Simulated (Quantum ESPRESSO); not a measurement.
Quantum ESPRESSO run on Tc (P-3m1, 2 atoms in the cell): self-consistent single point.

Method of the run: PBEsol, GBRV 1.5 ultrasoft (PBESOL) pseudopotentials (plane waves; Quantum ESPRESSO).

```
CELL_PARAMETERS angstrom
      1.36315    -2.36104     0.00000
      1.36315     2.36104     0.00000
      0.00000     0.00000     4.36805
ATOMIC_POSITIONS crystal
  Tc 0.33333 0.66667 0.26145
  Tc 0.66667 0.33333 0.75000
```

Reference input (self-consistent single point, DFT, PBEsol, plane waves, GBRV 1.5 ultrasoft (PBESOL) pseudopotentials): ecutwfc = 40 Ry; ecutrho = 320 Ry; occupations = smearing; smearing = gauss; degauss = 0.0073499 Ry; potentials = {Tc: tc_pbesol_v1.uspp.F.UPF}; K_POINTS = automatic 10 10 6 0 0 0; conv_thr = 1e-10 Ry; mixing_beta = 0.5. This run's input differs from it in these lines:

```diff
@@ -18,3 +18,3 @@
     smearing = 'gauss'
-    degauss = 0.0073499
+    degauss = 0.02205
 /
```

The program printed (abridged):

```
     Self-consistent Calculation

     iteration #  1     ecut=    40.00 Ry     beta= 0.50

---- Real-time Memory Report at c_bands before calling an iterative solver
            99 MiB given to the printing process from OS
            32 MiB allocation reported by mallinfo(arena+hblkhd)
------------------

     negative rho (up, down):  2.610E-01 0.000E+00

     total energy              =    -348.00656856 Ry
     estimated scf accuracy    <       1.97849849 Ry

     iteration #  2     ecut=    40.00 Ry     beta= 0.50

---- Real-time Memory Report at c_bands before calling an iterative solver
   [... lines left out ...]
           124 MiB given to the printing process from OS
            40 MiB allocation reported by mallinfo(arena+hblkhd)
------------------

     negative rho (up, down):  2.605E-01 0.000E+00

     total energy              =    -348.37185591 Ry
     estimated scf accuracy    <          4.1E-10 Ry

     iteration # 11     ecut=    40.00 Ry     beta= 0.50

---- Real-time Memory Report at c_bands before calling an iterative solver
           124 MiB given to the printing process from OS
            40 MiB allocation reported by mallinfo(arena+hblkhd)
------------------

     negative rho (up, down):  2.605E-01 0.000E+00
     End of self-consistent calculation

     the Fermi energy is    23.0165 ev

!    total energy              =    -348.37185591 Ry
     estimated scf accuracy    <          5.0E-11 Ry
     smearing contrib. (-TS)   =      -0.00677880 Ry
     internal energy E=F+TS    =    -348.36507711 Ry

     convergence has been achieved in  11 iterations

     negative rho (up, down):  2.605E-01 0.000E+00

     Forces acting on atoms (cartesian axes, Ry/au):

     atom    1 type  1   force =     0.00000000    0.00000000   -0.00431965
     atom    2 type  1   force =     0.00000000    0.00000000    0.00431965

     Total force =     0.006109     Total SCF correction =     0.000020

     negative rho (up, down):  2.605E-01 0.000E+00
          total   stress  (Ry/bohr**3)                   (kbar)     P=      -11.14
  -0.00005599  -0.00000000   0.00000000           -8.24       -0.00        0.00
  -0.00000000  -0.00005599   0.00000000           -0.00       -8.24        0.00
   0.00000000   0.00000000  -0.00011515            0.00        0.00      -16.94

   JOB DONE.
```

The run converged in 11 iterations. Against the reference run the free energy goes down by 19.5 meV/atom, the pressure goes from -1.41 to -1.11 GPa and the largest force goes from 0.009 to 0.111 eV/Å and reverses its direction. Both runs use the same 10×10×6 k-mesh, which was not shown to be converged at either smearing. A narrow smearing needs a denser mesh, so the changes in force and pressure may owe much to the mesh and aren't the effect of smearing alone.

The starting cell has typed, rounded lattice constants, without a prior relaxation at this level. Its lattice was rescaled by up to half a per cent. One atom was moved a little off its site on purpose. Spin polarisation is off.
